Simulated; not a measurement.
We look at the energy of one form of As over another. The value is E(A) − E(B), in meV per atom.

A: As (diamond, Fd-3m), 2 atoms in the cell; this is a structure built by hand that this text hasn't matched to a measured one, k-point mesh 10×10×10 on the run's own vectors.
```
CELL_PARAMETERS angstrom
      0.00000     3.01273     3.01273
      3.01273     0.00000     3.01273
      3.01273     3.01273     0.00000
ATOMIC_POSITIONS crystal
  As 0.00000 0.00000 0.00000
  As 0.25000 0.25000 0.25000
```

B: As (R-3m), 2 atoms in the cell, k-point mesh 12×12×12 on the run's own vectors.
```
As
1.0
   -1.89190     3.27687     0.00000
   -3.78381     0.00000     0.00000
   -1.89190     1.09229     3.36725
As
2
Direct
  0.76968   0.76968   0.69095
  0.23032   0.23032   0.30905
```

All numbers come from an electronic-structure code, plane waves with PAW, the program's default PAW set, cutoff 420 eV, 500 eV for r2SCAN. The structures are at rest with PBE+D3(BJ); other levels are single points on them. Neutral cells; Fermi-Dirac smearing of at most 0.05 eV in the solids, energies taken to zero width. The lattices are those relaxed with PBE+D3(BJ), so at other levels the solids can be strained, which adds to the spread. A dispersion term (D3(BJ), or D4 for r2SCAN) was computed beside these levels and is taken off wherever the name lacks it. Nuclei at rest; no vibrational terms. No phonons were computed, so the higher form may be unstable once its symmetry is let go.

Question: Predict the value from r2SCAN+D4.

Answer: 428 meV/atom for A less B, so As (R-3m) (B) lies lower.

Question: List the value at the remaining levels and say how far they part.

Answer: 
```json
[
 {"Functional": "PBE", "value (meV/atom)": "313", "less r2SCAN+D4": "-115"},
 {"Functional": "r2SCAN", "value (meV/atom)": "394", "less r2SCAN+D4": "-34"}
]
```

The levels shown span 115 meV/atom, from PBE (313) to r2SCAN+D4 (428).
